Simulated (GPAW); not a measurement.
Band structure of P2Pd (P1, 6 atoms in the cell).

```
P2Pd
1.0
    3.44501    -2.92873     0.00000
    3.44501     2.92873     0.00000
   -3.09077     0.00000     5.00352
P Pd
4 2
Direct
  0.07432   0.30977   0.35452
  0.93289   0.69418   0.66449
  0.67808   0.96190   0.17442
  0.29309   0.04590   0.83828
  0.50733   0.98854   0.48302
  0.01429   0.49971   0.98527
```

Method: PBEsol, GPAW PAW datasets PBEsol (made by gpaw-setup) (plane waves; GPAW).

Settings: mode = pw; ecut = 600 eV; xc = PBEsol; kpts = 4 4 4; mesh shift (steps) = 0 0 0; occupations.name = fermi-dirac; occupations.width = 0.01 eV; nbands = -6; convergence.density = 1e-05 e/electron; convergence.bands = -4; symmetry.symmorphic = false; symmetry.tolerance = 0.0005; maxiter = 100; bandpath_npoints = 40.

The starting cell comes from a database of computed structures (which also holds hypothetical and non-ambient phases and stackings), without a prior relaxation at this level. Its atoms were displaced at random from the sites of space group no. 15.

Q: Predict the gap along the standard path and the places of the band edges.

A: The gap along the path is 0.42 eV, from a point between Z|N and Γ to X; the smallest direct gap on it is 0.56 eV. Another conduction valley lies within 0.1 eV, so the order of the valleys is not sure.

Levels in eV from the top of the valence band on the SCF mesh, bands 23 to 30:
```csv
point,23,24,25,26,27,28,29,30
X,-2.04,-0.68,-0.52,-0.20,0.47,1.06,1.65,3.17
Γ,-2.54,-2.33,-1.58,-0.16,1.15,1.96,2.58,3.85
```
